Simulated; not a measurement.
Defect migration in spinel ZnGa2O4: interstitial H, charge state +1. These are PBE, PAW (plane waves to 420 eV) values and carry that method's errors.

56-site cell at the relaxed PBE lattice, the Γ point alone, smearing 0.01 eV, spin-restricted, no finite-size correction. No zero-point or tunnelling terms. The charge state is imposed; whether it is stable for some Fermi level was not computed. Sites that were not tried may lie lower.

Barriers: single points on a 2×2×2 k-point mesh shifted by half a step at the bands' geometries.

A. a direct jump of one H atom (a rearrangement that moves the defect's centre by under 1 Å); the atom moves 0.93 Å along (-0.06, 0.07, 0.07) of the unit cell; the moving atom starts with neighbours O at 0.98, O at 2.02; Zn at 2.19 Å and ends with O at 0.98, O at 2.02; Zn at 2.19 Å; saddle order not checked, on a symmetry element.
B. a concerted move, in which H travels most; the atom moves 1.97 Å along (-0.17, 0.00, 0.17) of the unit cell; the moving atom starts with neighbours O at 0.98, O at 2.03; Zn at 2.19 Å and ends with O at 0.98, O at 2.03; Zn at 2.19 Å; saddle order not checked, on a symmetry element.

A band can be held on a symmetry element, so unchecked saddle points there may be too high.

### Question
Order them by forward barrier (lowest first) at the level PBE, PAW.

### Answer
B (0.11 eV), A (0.38 eV)
